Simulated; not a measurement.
The parent structure is HgTe in the zinc blende structure (space group F-43m, No. 216; a = 6.510 Å). Axes: x, y, z lie along the cube axes.

Method: Kohn–Sham DFT with the PBEsol functional, run with PAW and 420 eV plane waves, without spin-orbit coupling.

One thing is altered: tensile biaxial strain of 0.83 % in the plane normal to [111], as in epitaxy on a mismatched substrate; the out-of-plane cell vector and the atoms relax.

### Question
Predict the new valley order and energy relative to the base.

### Answer
The valley order (the lowest conduction-band minima on the path, energy above the VBM, named in the base's zone) is Γ 0.02 eV; L along [111] 0.51 eV; L along [1-1-1] 0.66 eV; the energy increases by 1.1 meV/atom.

Spin-orbit coupling, missing from the scalar runs, can matter with Hg and Te. Stability against distortions was not tested. All final runs are without spin polarisation.
